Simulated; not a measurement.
**Fluorite PbF₂ (high-temperature phase)**

Calculation: PBEsol (plane waves, PAW).

Numerical settings: plane-wave cutoff 500 eV, 12×12×1 k mesh (along the axes of the cell as run), gaussian smearing 0.02 eV, scalar-relativistic PAW data made under PBE.

Cell: relaxed at this level.

```yaml
ionisation_potential_of_the_slab: 6.54 eV
```

Spin–orbit coupling is not included; it can shift volumes and moduli of such heavy elements.

Computed values are for the static lattice.

The program is an electronic-structure code.
